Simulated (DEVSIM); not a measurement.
Structure: TiN/La2O3/p-Ge capacitor, at 250 K.

```
layer (left to right)  material  thickness (nm)  Na (cm⁻³)
---------------------  --------  --------------  ---------
1                         La2O3            7.00          -
2                            Ge            7200     6.9e15
```

Metal gate on the left, work function 4.7 eV. Fixed charge at the semiconductor interface 2.4e10 cm⁻² (in units of +e); interface traps 9.6e10 cm⁻² eV⁻¹, uniform in energy, neutral level at 0.3 of the gap above the valence band.

The device is made up for the run: typed textbook-type constants, with dimensions and the other settings drawn at random. Values at 300 K; Nc and Nv go as T^1.5, mobilities as T to minus their exponent, the gap by Varshni's rule with the affinity fixed.

```
parameter         La2O3        Ge
----------------  -----  --------
gap (eV)            5.8     0.664
affinity (eV)       1.8         4
permittivity         27        16
Nc (cm⁻³)             -   1.04e19
Nv (cm⁻³)             -      6e18
Varshni α (eV/K)      -  0.000477
Varshni β (K)         -       235
```

Model (solved in DEVSIM): 1D Poisson equation in equilibrium, Boltzmann statistics, complete ionisation; no quantum confinement or tunnelling. Metal contacts follow the ideal Schottky-Mott rule: no Fermi-level pinning, no interface dipoles.

The interface trap density was swept, all else fixed.

```csv
interface trap density (cm^-2 eV^-1),threshold voltage (band bending 2φF) (V),minimum of the low-frequency capacitance (μF/cm²)
0,0.56,0.0528
1e10,0.56,0.0543
9.6e10,0.56,0.0675
1e11,0.56,0.0681
3e11,0.56,0.0985
1e12,0.57,0.201
2e12,0.59,0.337
```

From the first row to the last the threshold voltage (band bending 2φF) goes from 0.56 to 0.59. From the first row to the last the minimum of the low-frequency capacitance goes from 0.0528 to 0.337.
